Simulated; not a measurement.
**metastable polar orthorhombic ZrO2: the defect V_O**

Computed with PBE, PAW (plane waves to 420 eV). The supercell holds 96 host sites (2×2×2 repeats of the unit cell), with a 2×2×2 shifted k-point sampling for the final energies. Site at the start: the O(1,3-fold) site. Charged cells carry a point-charge image correction with potential alignment at far atoms. Dielectric constants: PBE linear response of the host. These values are not converged in cell size to better than tenths of an eV.  Spin–orbit coupling is left out. Each state is the lowest found from its start.

Formation energies E_f are given with the Fermi level at the valence-band maximum. Chemical conditions: O-rich (Δμ(O) = 0.00 eV; only phases computed here count, gases as isolated molecules at 0 K); Zr-rich (Δμ(O) = -5.09 eV; only phases computed here count, gases as isolated molecules at 0 K). Reference phases: O: O2 molecule in a box.

Charges from +2 to −1 were run; one beyond them could lie lower near a band edge.

| charge | moment (μB) | point group | largest move off a lattice site (Å) | image correction with alignment (eV) | E_f, O-rich (eV) | E_f, Zr-rich (eV) |
|---|---|---|---|---|---|---|
| +2 | not spin-polarised | C1 | 0.34 | 0.11 | 0.42 | -4.67 |
| +1 | 1.0 | C1 | 0.17 | -0.01 | 3.07 | -2.03 |
| 0 | not spin-polarised | C1 | 0.09 | 0.00 | 6.01 | 0.92 |
| −1† | 1.0 | – | 0.12 | 0.11 | – | – |

† Not settled in this cell, so no level is given: charge −1: carriers not clearly localised.

Point groups are those of the whole cell at tolerances of 0.03 and 0.1 Å ("near" where only the looser one holds); none is given for unsettled states.

Transition levels above the valence-band maximum: ε(+2/+1) = 2.64 eV; ε(+1/0) = 2.95 eV. With a charge missing or unsettled, these needn't be thermodynamic levels.

Flagged in the runs: a host whose relaxation on this sampling wasn't shown to rest, a strain field that reaches the edge of the cell.
